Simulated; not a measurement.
The reference is MgO in the rock salt structure (space group Fm-3m, No. 225).

```xyz
2
Lattice="0.0000 2.1272 2.1272 2.1272 0.0000 2.1272 2.1272 2.1272 0.0000" Properties=species:S:1:pos:R:3 pbc="T T T"
O      0.0000     0.0000     0.0000
Mg     2.1272     2.1272     2.1272
```

Calculations: PBE (PAW; 420 eV plane waves; no spin-orbit coupling), earlier PAW set.

Carriers are added at fixed cell with a uniform background; the Fermi–Dirac width is that of 300 K. All runs are without spin polarisation.

One change was made to it. Results:

The Fermi level relative to the doped band's edge (positive inside the band; to 0.05 eV) amounts to +0.40 eV; the gap between the host's bands increases by 0.73 eV (4.46 eV → 5.19 eV); the gap character stays direct at Γ.

### Question
What was done to the base?
A. electrons 1.0×10^21 cm⁻³
B. holes 7.0×10^21 cm⁻³
C. holes 2.0×10^22 cm⁻³
D. holes 1.0×10^21 cm⁻³

### Answer
C, holes 2.0×10^22 cm⁻³. For comparison, the gap between the host's bands in the other runs: holes 7.0×10^21 cm⁻³ gives 4.71 eV; electrons 1.0×10^21 cm⁻³ gives 4.44 eV; holes 1.0×10^21 cm⁻³ gives 4.50 eV.

Charged cell with a jellium background: band edges are those of the host's band count, energies are not comparable with the neutral cell, and many-body gap narrowing is missing. Dense holes in the O 2p band can favour a spin-polarised state, which was not tried. Whether these cells are dynamically stable was not tested.
